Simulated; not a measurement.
**H2Se on Si(100) with buckled dimers**

Substrate model: Si(100) surface of dimers buckled in the p(2x2) pattern, one row of 4 dimers, 5 layers, bottom layer H-capped and fixed; cell 7.7 x 15.3 Å; about 6 Å thick over the host's atoms, 24 atoms held; the lower dihydride is canted and the layers over it are shifted sideways by a few tenths of an Å, alike in all states. Method: PBE-D3(BJ) (plane waves to 420 eV, PAW). k mesh 2 x 1 x 1. The slab states were run without spin polarisation. No spin-orbit coupling. Results hold for this slab, coverage and mesh. Each barrier is the saddle point's height over the relaxed start (climbing-image NEB, finished by a saddle search where needed); no vibrational corrections are included. The saddle order is not shown. The ends were relaxed from one prepared geometry each.

1. The adsorbed fragment of H2Se loses a further H to the nearest free site, starting from the product of an earlier step (H2Se dissociates at its Se-H bond, Se on Si and H on Si (intradimer)): the path is no single step: it dips on the way, to -0.04 eV against the start (images of the band, not relaxed states; only the highest image climbs, so other tops are lower bounds), and its highest point lies 0.40 eV over the start, 0.45 eV over the lowest state before it and 0.26 eV over the lowest state after it; reaction energy between the relaxed ends +0.14 eV.
2. The adsorbed fragment of H2Se loses a further H to the second nearest free site, starting from the product of an earlier step (H2Se dissociates at its Se-H bond, Se on Si and H on Si (intradimer)): the path is no single step: it dips on the way, to -0.04 eV against the start (images of the band, not relaxed states; only the highest image climbs, so other tops are lower bounds), and its highest point lies 0.39 eV over the start, 0.44 eV over the lowest state before it and 0.27 eV over the lowest state after it; reaction energy between the relaxed ends +0.12 eV (the top comes from a saddle search, the energies along the path from an unfinished band).

Negative energies mean that energy is released. Adsorption energies are against the free molecule and the surface state that the step starts from.

Tried once and not found as planned:
- H2Se dissociates at its Se-H bond, Se on Si and H on Si (intradimer): a bond had already stretched, broken or formed ahead of the step.
